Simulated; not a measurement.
```yaml
crystal:
  lattice:
    - [3.59184, 0.00000, 0.00000]
    - [-1.79592, 3.11062, 0.00000]
    - [0.00000, 0.00000, 29.90000]
  atoms:
    - { symbol: F, position: [0.66667, 0.33333, 0.35181] }
    - { symbol: Ca, position: [0.00000, 0.00000, 0.38390] }
    - { symbol: F, position: [0.33333, 0.66667, 0.41461] }
    - { symbol: F, position: [0.00000, 0.00000, 0.46933] }
    - { symbol: Ca, position: [0.33333, 0.66667, 0.50000] }
    - { symbol: F, position: [0.66667, 0.33333, 0.53067] }
    - { symbol: F, position: [0.33333, 0.66667, 0.58539] }
    - { symbol: Ca, position: [0.66667, 0.33333, 0.61610] }
    - { symbol: F, position: [0.00000, 0.00000, 0.64819] }
```

Computed with PBE+D3(BJ) (plane waves to 420 eV, PAW). Scalar-relativistic, without spin–orbit coupling; PBE gaps are too small against experiment. Its k-point mesh 9×9×1, Fermi–Dirac width 0.01 eV. A dipole correction is on.

### Question
Name the layers and their stacking, and give its gap.

### Answer
3 layers of CaF2-ML, started at parallel, shifted by (1/3,2/3) (facing atoms over hollows or bridges; CaF2-ML a predicted or substrate-bound sheet, here free).
The step of the vacuum level across the stack (top less bottom) is 0.00 eV, the bonding between the layers comes out as chemical, by the spacing and the binding; the sheets are no longer the free ones and the PBE gap over the mesh and listed points off it is 7.40 eV, indirect (lowest direct gap 7.52 eV). The valence and conduction edges under the vacuum level of the lower face is 8.88 and 1.49 eV.
